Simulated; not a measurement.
**Response to strain in BP**

The reference is BP in the zinc blende structure (space group F-43m, No. 216).

```
CELL_PARAMETERS angstrom
      0.00000     2.26828     2.26828
      2.26828     0.00000     2.26828
      2.26828     2.26828     0.00000
ATOMIC_POSITIONS crystal
  B  0.00000 0.00000 0.00000
  P  0.25000 0.25000 0.25000
```

Strains are applied to the cell and any free atomic positions relax.

Level of theory: r2SCAN (PAW; 500 eV plane waves; scalar-relativistic without spin-orbit coupling).

Candidates:
(a) isotropic strain +0.50 %
(b) isotropic strain +1.50 %
(c) isotropic strain +3.00 %

Notes on the quantities. energy relative to the base: free energy F.

Order them by energy relative to the base, lowest first.

(a) isotropic strain +0.50 % (+1.4 meV/atom), (b) isotropic strain +1.50 % (+12 meV/atom), (c) isotropic strain +3.00 % (+46 meV/atom)

No phonon test of stability was made.
